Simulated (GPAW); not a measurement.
Equation of state of zinc-blende BN (space group 216): energy against volume (GPAW, LDA)

```
CELL_PARAMETERS angstrom
      0.00000     1.73720     1.73720
      1.73720     0.00000     1.73720
      1.73720     1.73720     0.00000
ATOMIC_POSITIONS crystal
  B  0.00000 0.00000 0.00000
  N  0.75000 0.75000 0.75000
```

Method of the run: LDA (Perdew-Wang 92), GPAW PAW datasets LDA (gpaw-data 1.0.1) (plane waves; GPAW). Settings: mode = pw; ecut = 1040 eV; xc = LDA; kpts = 16 16 16; mesh shift (steps) = 0 0 0; occupations.name = fermi-dirac; occupations.width = 0.01 eV; nbands = -6; convergence.forces = 0.001 eV/Å; convergence.bands = -4; symmetry.symmorphic = false; symmetry.tolerance = 0.0005; maxiter = 100. The cell above is the first row's. The rows scale it uniformly. In all rows fractional positions and the k mesh are held. E is the free energy at the stated smearing, counted from the lowest row.

| V (Å^3/atom) | E (meV/atom) |
|---|---|
| 5.243 | 62.21 |
| 5.357 | 35.64 |
| 5.471 | 16.87 |
| 5.585 | 5.20 |
| 5.699 | 0.00 |
| 5.812 | 0.70 |
| 5.926 | 6.80 |
| 6.040 | 17.78 |
| 6.154 | ? |

Task: Fit E against V with the third-order Birch-Murnaghan form, a cubic in V^(-2/3), and predict the withheld value at V = 6.154.

Result: With u = V^(-2/3) - 0.316, the rows have u = 0.015345, 0.010627, 0.006074, 0.001676, -0.002575, -0.006650, -0.010631, -0.014485. Least squares gives E = 2.435 + 1370.22·u + 166214·u² - 107257·u³. Residuals (row less fit): -0.002, 0.001, 0.004, 0.002, -0.011, -0.005, 0.018, -0.008; standard error 0.012 (degrees of freedom: 4). Its minimum lies at u = -0.004106, so V0 = (0.311894)^(-3/2) = 5.741. There d²E/du² = 335100 and d³E/du³ = -643500, so B0 = (4/9) × 5.741^(-7/3) × 335100 × 0.160218 = 404 GPa (the last factor turns the table's units into GPa), and B0' = 4 + (2/3) × 0.311894 × (-643500)/335100 = 3.6. The program's pressures in the fitted runs (not shown) pass through zero at V = 5.74, 0.04 % from this V0. At the withheld row, u = -0.018220, so E = 2.435 + 1370.22 × (-0.018220) + 166214 × (-0.018220)² - 107257 × (-0.018220)³ = 33.296 meV/atom. The calculation gives 33.26 meV/atom, 0.036 meV/atom below the prediction (0.1 % of the range of E in the table). The row lies outside the fitted rows, so this is an extrapolation. From the scatter of the fitted rows alone, a prediction at this place has a standard error of 0.028 meV/atom, so the miss is 1.3 times that.

Carrying the step between the two nearest rows on in a straight line would have given 28.76, off by 4.50; series whose last step already gives the withheld value aren't shown. The scan was laid around a cell of about the measured size, scaled by a guess for this functional. The runs keep the symmetry of the cell, so they don't test it for distortions. Cutoffs and mesh are single choices, not tested for convergence of this quantity. Series with a scatter that would blur these digits, or in which a gap closes, are not shown. Nor are scans whose minimum lies at an end fitted in this form.
